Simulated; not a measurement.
# PBE against PBEsol: MgO, holes 1.0×10^21 cm⁻³

Start from MgO in the rock salt structure (space group Fm-3m, No. 225; a = 4.254 Å).

(Cell as relaxed with PBE.)

Levels (PAW): PBE (420 eV, no spin-orbit coupling); PBEsol (420 eV, spin-orbit coupling left out).

Each level relaxes its own structure.

| base | PBE | PBEsol |
|---|---|---|
| volume per atom | 9.62 Å³ | 9.35 Å³ |
| lattice parameter a | 4.254 Å | 4.214 Å |
| band gap | 4.46 eV | 4.62 eV |

The change: 0.0192 holes (PBE) or 0.0187 holes (PBEsol, smaller cell) added to each primitive cell, a density of 1.0×10^21 cm⁻³, with a uniform compensating background at fixed cell and a 300 K Fermi–Dirac width.

```tsv
quantity	PBE	PBEsol
gap between the host's bands	4.50 eV	4.65 eV
Fermi level relative to the doped band's edge (positive inside the band; to 0.05 eV)	+0.05 eV	+0.05 eV
shift of the gap caused by the change	+0.04 eV	+0.03 eV
gap character	direct at Γ	direct at Γ
```

PBE's gap between the host's bands lies 0.16 eV below PBEsol's; the two agree on the Fermi level from band edge, shift of the gap caused by the change and gap character. Neither level is exact; PBEsol is the comparison here, not a measurement.

Carriers are added with a uniform compensating background; total energy and stress of such cells depend on the potential's zero and are not compared. Relaxations can't break the symmetry they start with, and stability was not tested.
